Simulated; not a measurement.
## rock-salt CaO (1 1 1) on silicon (1 1 1) (film strained to the substrate, faces as cut)

A periodic stack without vacuum, rock-salt CaO (1 1 1) on silicon (1 1 1) (film strained to the substrate, faces as cut): substrate slab Si30, film Ca16O16, surface cells [[1, -2], [1, 1]] and [[0, 2], [-2, 0]], film strained by -1.9 and -1.9 %, faces Si/Si and O/Ca as cut (like faces can put a slab off its formula).

The start was prepared with a machine-learned potential, and the result is one local minimum, with the in-plane cell held and forces under 0.04 eV/Å; the film can end far from its bulk form.

All values below come from PBE (plane waves to 420 eV, PAW). Spin–orbit coupling is left out; the runs are not spin-polarised; PBE gaps are too small against experiment. Its k-point mesh 4×4×1, Fermi–Dirac width 0.05 eV.

| Quantity | Result |
|---|---|
| interface area | 38.9 Å² |
| period | 27.92 Å |
| gaps between the outermost planes at the two interfaces | 1.04 and 2.10 Å |
| Ca–Si contacts across the interfaces within 1.22 times the sum of covalent radii | 19, mean 3.21 Å |
| O–Si contacts across the interfaces within 1.22 times the sum of covalent radii | 4, mean 1.70 Å |
| two interfaces | unlike, so that offsets are their mean |

```yaml
crystal:
  lattice:
    - [6.69857, -0.00087, -0.12296]
    - [-3.35025, 5.80118, -0.06394]
    - [-3.04265, 1.14940, 27.95934]
  atoms:
    - { symbol: Si, position: [0.93923, 0.29724, 0.03962] }
    - { symbol: Si, position: [0.73597, 0.52527, 0.03977] }
    - { symbol: Si, position: [0.16708, 0.72854, 0.03960] }
    - { symbol: Si, position: [0.98553, 0.18831, 0.12054] }
    - { symbol: Si, position: [0.66771, 0.51148, 0.12077] }
    - { symbol: Si, position: [0.30890, 0.82954, 0.12047] }
    - { symbol: Si, position: [0.00474, 0.50672, 0.15539] }
    - { symbol: Si, position: [0.66641, 0.84104, 0.14615] }
    - { symbol: Si, position: [0.33211, 0.17371, 0.14493] }
    - { symbol: Si, position: [0.04519, 0.49893, 0.23833] }
    - { symbol: Si, position: [0.70801, 0.83346, 0.23197] }
    - { symbol: Si, position: [0.37365, 0.16509, 0.23125] }
    - { symbol: Si, position: [0.05488, 0.83344, 0.26206] }
    - { symbol: Si, position: [0.71814, 0.16034, 0.26209] }
    - { symbol: Si, position: [0.39468, 0.49586, 0.26184] }
    - { symbol: Si, position: [0.09318, 0.82298, 0.34702] }
    - { symbol: Si, position: [0.76111, 0.15469, 0.34700] }
    - { symbol: Si, position: [0.43438, 0.48743, 0.34662] }
    - { symbol: Si, position: [0.11121, 0.15620, 0.37462] }
    - { symbol: Si, position: [0.77907, 0.48484, 0.37732] }
    - { symbol: Si, position: [0.43908, 0.81597, 0.37317] }
    - { symbol: Si, position: [0.15284, 0.15226, 0.45908] }
    - { symbol: Si, position: [0.81889, 0.46868, 0.46352] }
    - { symbol: Si, position: [0.48656, 0.81110, 0.45714] }
    - { symbol: Si, position: [0.17609, 0.48769, 0.49301] }
    - { symbol: Si, position: [0.83580, 0.80985, 0.48524] }
    - { symbol: Si, position: [0.48711, 0.13113, 0.48969] }
    - { symbol: Si, position: [0.09636, 0.32676, 0.57120] }
    - { symbol: Si, position: [0.82036, 0.93011, 0.55957] }
    - { symbol: Si, position: [0.44189, 0.88257, 0.55726] }
    - { symbol: Ca, position: [0.76736, 0.04300, 0.66061] }
    - { symbol: Ca, position: [0.23960, 0.03115, 0.65801] }
    - { symbol: Ca, position: [0.71407, 0.48612, 0.63739] }
    - { symbol: Ca, position: [0.27223, 0.56498, 0.66297] }
    - { symbol: Ca, position: [0.47998, 0.37670, 0.75745] }
    - { symbol: Ca, position: [0.97534, 0.37810, 0.75792] }
    - { symbol: Ca, position: [0.47908, 0.87934, 0.75944] }
    - { symbol: Ca, position: [0.97457, 0.86986, 0.75829] }
    - { symbol: Ca, position: [0.19613, 0.70339, 0.85921] }
    - { symbol: Ca, position: [0.68959, 0.70000, 0.85907] }
    - { symbol: Ca, position: [0.19356, 0.20075, 0.85975] }
    - { symbol: Ca, position: [0.69334, 0.19761, 0.85948] }
    - { symbol: Ca, position: [0.91113, 0.99720, 0.96432] }
    - { symbol: Ca, position: [0.43822, 0.05168, 0.96446] }
    - { symbol: Ca, position: [0.90492, 0.52557, 0.95203] }
    - { symbol: Ca, position: [0.38358, 0.52384, 0.96447] }
    - { symbol: O, position: [0.88183, 0.84588, 0.61584] }
    - { symbol: O, position: [0.42061, 0.91185, 0.61573] }
    - { symbol: O, position: [0.95410, 0.38662, 0.60878] }
    - { symbol: O, position: [0.33010, 0.35829, 0.60860] }
    - { symbol: O, position: [0.61891, 0.21536, 0.70689] }
    - { symbol: O, position: [0.11991, 0.21174, 0.71171] }
    - { symbol: O, position: [0.61817, 0.71640, 0.71195] }
    - { symbol: O, position: [0.12732, 0.71470, 0.71191] }
    - { symbol: O, position: [0.33755, 0.54121, 0.81140] }
    - { symbol: O, position: [0.83618, 0.53655, 0.81218] }
    - { symbol: O, position: [0.33927, 0.03794, 0.81147] }
    - { symbol: O, position: [0.83358, 0.03740, 0.81147] }
    - { symbol: O, position: [0.05817, 0.86849, 0.91098] }
    - { symbol: O, position: [0.55484, 0.86171, 0.91783] }
    - { symbol: O, position: [0.05133, 0.35592, 0.91115] }
    - { symbol: O, position: [0.54547, 0.36325, 0.91117] }
```
